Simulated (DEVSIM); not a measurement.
Structure: Au/Ta2O5/p-In0.53Ga0.47As capacitor, at 300 K.

Layer 1 from the left is Ta2O5, thickness (nm) 9.90. Layer 2 from the left is In0.53Ga0.47As, thickness (nm) 7800, Na (cm⁻³) 2.6e14.

Metal gate on the left, work function 5.1 eV. Fixed charge at the semiconductor interface -7.6e11 cm⁻² (in units of +e); no interface traps.

Constants are typed, rounded textbook-type inputs, not results; the design itself was drawn at random and stands for no fabricated device. Values at 300 K.

Ta2O5: gap (eV) 4.4, affinity (eV) 3.3, permittivity 24. In0.53Ga0.47As: gap (eV) 0.74, affinity (eV) 4.51, permittivity 13.9, Nc (cm⁻³) 2.1e17, Nv (cm⁻³) 7.7e18.

DEVSIM, 1D Poisson equation in equilibrium, Boltzmann statistics, complete ionisation; no quantum confinement or tunnelling. Metal contacts follow the ideal Schottky-Mott rule: no Fermi-level pinning, no interface dipoles.

### Question
What does the simulation give for the threshold voltage (band bending 2φF), the minimum of the low-frequency capacitance, the flat-band voltage?

### Answer
threshold voltage (band bending 2φF) 0.48 V; minimum of the low-frequency capacitance 0.0118 μF/cm²; flat-band voltage 0.17 V.
